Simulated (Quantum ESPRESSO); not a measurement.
Input and output of a self-consistent single point for CdSe (P6_3mc, 12 atoms in the cell) (Quantum ESPRESSO).

Method: LDA (PZ), GBRV 1.5 ultrasoft (LDA) pseudopotentials (plane waves; Quantum ESPRESSO).

```
CELL_PARAMETERS angstrom
      4.37812     0.00000     0.00000
     -2.18906     3.79156     0.00000
      0.00000     0.00000    21.48326
ATOMIC_POSITIONS crystal
  Cd 0.00000 0.00000 0.00000
  Cd 0.00000 0.00000 0.50000
  Cd 0.66667 0.33333 0.83325
  Cd 0.33333 0.66667 0.33325
  Cd 0.66667 0.33333 0.16650
  Cd 0.33333 0.66667 0.66650
  Se 0.00000 0.00000 0.87460
  Se 0.00000 0.00000 0.37460
  Se 0.66667 0.33333 0.70785
  Se 0.33333 0.66667 0.20785
  Se 0.66667 0.33333 0.04150
  Se 0.33333 0.66667 0.54150
```

Reference input (self-consistent single point, DFT, LDA (PZ), plane waves, GBRV 1.5 ultrasoft (LDA) pseudopotentials): ecutwfc = 40 Ry; ecutrho = 200 Ry; occupations = smearing; smearing = methfessel-paxton; degauss = 0.0036749 Ry; potentials = {Cd: cd_lda_v1.uspp.F.UPF, Se: se_lda_v1.uspp.F.UPF}; K_POINTS = automatic 4 4 1 0 0 0; conv_thr = 1e-09 Ry; mixing_beta = 0.5. This run's input differs from it in these lines:

```diff
@@ -15,4 +15,4 @@
  ntyp = 2
- ecutwfc = 40
- ecutrho = 200
+ ecutwfc = 70
+ ecutrho = 350
  occupations = 'smearing'
```

Output (repeated stretches shortened):

```
     Self-consistent Calculation

     iteration #  1     ecut=    70.00 Ry     beta= 0.50

---- Real-time Memory Report at c_bands before calling an iterative solver
           904 MiB given to the printing process from OS
           315 MiB allocation reported by mallinfo(arena+hblkhd)
------------------

     Threshold (ethr) on eigenvalues was too large:
     Diagonalizing with lowered threshold

---- Real-time Memory Report at c_bands before calling an iterative solver
          1110 MiB given to the printing process from OS
           350 MiB allocation reported by mallinfo(arena+hblkhd)
------------------

   [... lines left out ...]
          1178 MiB given to the printing process from OS
           421 MiB allocation reported by mallinfo(arena+hblkhd)
------------------

     negative rho (up, down):  1.212E-01 0.000E+00

     total energy              =    -946.71762092 Ry
     estimated scf accuracy    <       0.00000003 Ry

     iteration # 11     ecut=    70.00 Ry     beta= 0.50

---- Real-time Memory Report at c_bands before calling an iterative solver
          1185 MiB given to the printing process from OS
           427 MiB allocation reported by mallinfo(arena+hblkhd)
------------------

     negative rho (up, down):  1.212E-01 0.000E+00
     End of self-consistent calculation

     the Fermi energy is     4.4719 ev

!    total energy              =    -946.71762093 Ry
     estimated scf accuracy    <          1.5E-10 Ry
     smearing contrib. (-TS)   =       0.00002654 Ry
     internal energy E=F+TS    =    -946.71764746 Ry

     convergence has been achieved in  11 iterations

     negative rho (up, down):  1.212E-01 0.000E+00

     Forces acting on atoms (cartesian axes, Ry/au):

     atom    1 type  1   force =     0.00000000   -0.00000000   -0.00157687
     atom    2 type  1   force =     0.00000000    0.00000000   -0.00157687
     atom    3 type  1   force =     0.00000000    0.00000000   -0.00165019
     atom    4 type  1   force =    -0.00000000   -0.00000000   -0.00165019
     atom    5 type  1   force =     0.00000000    0.00000000   -0.00069536
   [... lines left out ...]
     Total force =     0.004971     Total SCF correction =     0.000012
   [... lines left out ...]

     negative rho (up, down):  1.212E-01 0.000E+00
          total   stress  (Ry/bohr**3)                   (kbar)     P=      -40.77
  -0.00026700   0.00000000   0.00000000          -39.28        0.00        0.00
   0.00000000  -0.00026700  -0.00000000            0.00      -39.28       -0.00
   0.00000000  -0.00000000  -0.00029752            0.00       -0.00      -43.77

   JOB DONE.
```

The run converged in 11 iterations. Against the reference run the free energy goes down by 48.0 meV/atom, the pressure goes from -4.21 to -4.08 GPa, the largest force stays at 0.055 eV/Å and the gap on the mesh hardly changes (0.195 to 0.197 eV).

The starting cell was generated: these elements placed on a structure prototype, without a prior relaxation; it need not be a known phase or ordering of this composition. Its lattice was rescaled by a random factor within 2.5 % of one.

Cost on one core of a shared machine: roughly 3 min.
